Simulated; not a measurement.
Start from MgSe in the rock salt structure (space group Fm-3m, No. 225).

```
MgSe
1.0
    0.00000     2.73611     2.73611
    2.73611     0.00000     2.73611
    2.73611     2.73611     0.00000
Se Mg
1 1
Direct
  0.00000   0.00000   0.00000
  0.50000   0.50000   0.50000
```

Cartesian axes are those of the cell as printed.

Calculations: r2SCAN/PAW, without spin-orbit coupling.

Perturbation: every lattice vector is stretched by 1.87 %; the atoms relax in the strained cell.

Q: Predict the stress tensor and what it implies for the stiffness.

A: Stress of the strained cell less that of the base (GPa, compression positive):
```
  -3.29    0.00    0.00
   0.00   -3.29    0.00
   0.00    0.00   -3.29
```

Then B = −ΔP/(ΔV/V₀) with ΔV/V₀ = 0.0572 gives secant stiffness values (nonlinear terms included at this strain): B ≈ 57 GPa.

As a check, the harmonic strain energy −½ V₀ Δσ:ε is 12 meV/atom; the computed energy rise is 13 meV/atom.

Whether these cells are dynamically stable was not tested.
